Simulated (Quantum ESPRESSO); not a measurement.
A working Quantum ESPRESSO input for AsH₃ (P4_232, 16 atoms in the cell) (DFT, PBEsol, plane waves, GBRV 1.5 ultrasoft (PBESOL) pseudopotentials):

```fortran
&control
  calculation = 'scf'
  prefix = 'ash3'
  outdir = './out'
  pseudo_dir = './'
  tprnfor = .true.
  tstress = .true.
/
&system
  ibrav = 1
  celldm(1) = 12.0942471976
  nat = 16
  ntyp = 2
  ecutwfc = 40
  ecutrho = 200
  occupations = 'smearing'
  smearing = 'fd'
  degauss = 0.0099958
/
&electrons
  conv_thr = 1.0d-9
/
ATOMIC_SPECIES
As    74.9216  as_pbesol_v1.uspp.F.UPF
H      1.0080  h_pbesol_v1.4.uspp.F.UPF
ATOMIC_POSITIONS angstrom
As    1.6000000000    1.6000000000    1.6000000000
As    1.6000000000    4.8000000000    4.8000000000
As    4.8000000000    4.8000000000    1.6000000000
As    4.8000000000    1.6000000000    4.8000000000
H     1.1776000000    3.2000000000    0.0000000000
H     0.0000000000    4.3776000000    3.2000000000
H     5.2224000000    3.2000000000    0.0000000000
H     0.0000000000    2.0224000000    3.2000000000
H     0.0000000000    1.1776000000    3.2000000000
H     3.2000000000    0.0000000000    4.3776000000
H     0.0000000000    5.2224000000    3.2000000000
H     3.2000000000    0.0000000000    2.0224000000
H     2.0224000000    3.2000000000    0.0000000000
H     3.2000000000    0.0000000000    1.1776000000
H     4.3776000000    3.2000000000    0.0000000000
H     3.2000000000    0.0000000000    5.2224000000
K_POINTS automatic
4 4 4  0 0 0
```

The run converged in 9 iterations: free energy E − TS -2349.3689 eV; Fermi level (on the code's own zero) 0.17 eV; pressure -3.36 GPa; largest force (vector length) 0.297 eV/Å. Each of these slips is then made, one at a time:

(1)
```diff
-  calculation = 'scf'
+  calculation = 'SCF-run'
```

(2)
```diff
+  electron_maxstep = 3
```

Question: How does each altered input end?

Answer: 
(1) A value that the program does not know. The program stopped before any SCF iteration.
```
Error in routine  control_checkin (1):
calculation "SCF-run" not allowed
```

(2) An iteration limit that is too low. The run ended unconverged after 3 iterations.

The starting cell comes from a database of published, mostly measured structures (it also holds non-ambient and calculated ones), without a prior relaxation at this level. Its hydrogen atoms sit in close H–H pairs, far from the arsenic, and not in AsH₃ molecules, so the cell is no realistic model of solid arsine, and its energy, pressure, forces and missing gap say nothing about the real compound. In the base run, with a pressure of about -3 GPa the cell is away from its equilibrium volume at this level. The run gives no clean gap (levels at the Fermi energy touch, overlap or are partly filled at this smearing), which alone does not show that the compound is a metal.

Left out of this page: 1 run of the series stopped by limits of time or memory; 4 runs of the series outside the window shown, repeating another row's setting, or not comparable.
